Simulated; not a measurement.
Consider this model of amorphous Hf$_{10}$Si$_{10}$O$_{31}$N$_{6}$. The frame is taken from the quench, at a set temperature of 300 K (mean kinetic temperature of the stretch 377 K), run with the CHGNet potential and a short-range wall. O and N atoms were pushed apart under 1.9 Å during the dynamics, to hinder bonds among them. The volume is set by the preparation, not predicted. It is a model cell: composition and starting density were chosen by hand, and all elements were melted together. Levels lie close to the Fermi energy in this frame, and no moments were tried. The stretch lasted under a few ps.

```
Hf10N6O31Si10
1.0
    9.26843     0.00000     0.00000
    0.00000     9.26843     0.00000
    0.00000     0.00000     9.26843
Hf Si O N
10 10 31 6
Direct
  0.00411   0.20334   0.58192
  0.36965   0.24576   0.50288
  0.41543   0.07382   0.07160
  0.47486   0.67050   0.82383
  0.72101   0.22747   0.41029
  0.67104   0.95441   0.73928
  0.03344   0.99902   0.92486
  0.17182   0.52170   0.39254
  0.01138   0.83574   0.54798
  0.81875   0.55416   0.59696
  0.00276   0.04215   0.25397
  0.27987   0.93180   0.70607
  0.96711   0.37195   0.90593
  0.73423   0.15681   0.06406
  0.54028   0.56445   0.45743
  0.17764   0.27505   0.12537
  0.89649   0.45020   0.18197
  0.40692   0.72965   0.19563
  0.28979   0.35005   0.83567
  0.84805   0.68014   0.93563
  0.81339   0.78554   0.59998
  0.18016   0.79044   0.67480
  0.47108   0.66881   0.04169
  0.84650   0.23774   0.91721
  0.32734   0.51424   0.81379
  0.10531   0.31236   0.80709
  0.39198   0.46378   0.45340
  0.95406   0.47358   0.34293
  0.82791   0.58795   0.09223
  0.97102   0.79831   0.93566
  0.39532   0.26945   0.72267
  0.87154   0.03919   0.11496
  0.38559   0.90192   0.17432
  0.31397   0.27944   0.00287
  0.70339   0.74198   0.85655
  0.85213   0.34461   0.62399
  0.01879   0.60977   0.54767
  0.68760   0.46785   0.42081
  0.25296   0.06384   0.59307
  0.97581   0.01293   0.71618
  0.62363   0.06017   0.92875
  0.23677   0.00647   0.86338
  0.24755   0.66253   0.24882
  0.23224   0.33876   0.27754
  0.01747   0.88678   0.33170
  0.90816   0.53555   0.82714
  0.77003   0.31376   0.17838
  0.16751   0.31954   0.52680
  0.52435   0.68660   0.33070
  0.58054   0.60032   0.62925
  0.70300   0.10184   0.59574
  0.92985   0.15744   0.38075
  0.14730   0.09833   0.13887
  0.45741   0.87787   0.72593
  0.58931   0.12196   0.19082
  0.51207   0.16542   0.36135
  0.03571   0.38865   0.07145
```

Method: PBE, scalar-relativistic without spin-orbit coupling (plane waves to 420 eV, PAW). Sampling: the zone centre alone; Fermi-Dirac width 0.02 eV; no spin polarisation. One k-point is coarse where levels lie close to the Fermi energy, as here: forces can move by some tenths of an eV/Å on a denser mesh.

What static pressure (without the ions' kinetic part) does the frame have on this sampling and cutoff?

-1.15 GPa

Which atoms bear the largest forces, and how large is the r.m.s. force component?

Si20 (2.74 eV/Å along [-0.25, -0.92, 0.31]), Si12 (2.40 eV/Å along [0.98, 0.20, -0.05]), Si16 (2.38 eV/Å along [-0.40, 0.74, 0.54]), Hf5 (2.27 eV/Å along [-0.95, 0.30, 0.07]), Si19 (2.00 eV/Å along [0.10, -0.59, -0.81]), O37 (1.97 eV/Å along [0.75, 0.59, -0.28]), O48 (1.95 eV/Å along [-0.29, 0.96, -0.02]), O27 (1.86 eV/Å along [0.36, 0.87, 0.34]). The r.m.s. component is 0.78 eV/Å.
